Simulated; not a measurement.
**SnO, response to strain**

Start from SnO in the litharge type structure (space group P4/nmm, No. 129; a = 3.836 Å, c = 4.757 Å; layered, stacked along the Cartesian z axis). Axes: x, y, z lie along a, b, c of the conventional cell.

Strains are applied to the cell and any free atomic positions relax; under biaxial strain the out-of-plane vector relaxes too; under stress the whole cell relaxes.

Method: PBE-D3(BJ) (plane waves to 420 eV, PAW, no SOC), earlier PAW set.

```json
[
 {"variant": "base", "volume per atom": "17.50 Å³", "band gap": "zero"},
 {"variant": "biaxial strain −1.36 %, plane normal [001], relaxed out of plane", "volume per atom": "17.18 Å³", "band gap": "zero"},
 {"variant": "isotropic strain +1.19 %", "volume per atom": "18.14 Å³", "band gap": "0.27 eV"},
 {"variant": "uniaxial stress, 1 GPa compression along x", "volume per atom": "17.46 Å³", "band gap": "zero"}
]
```

Stability under load was not tested beyond the relaxation. The final runs are not spin-polarised. The zero or small gap of SnO can change with the level of theory.

The program is a code for electronic structure.
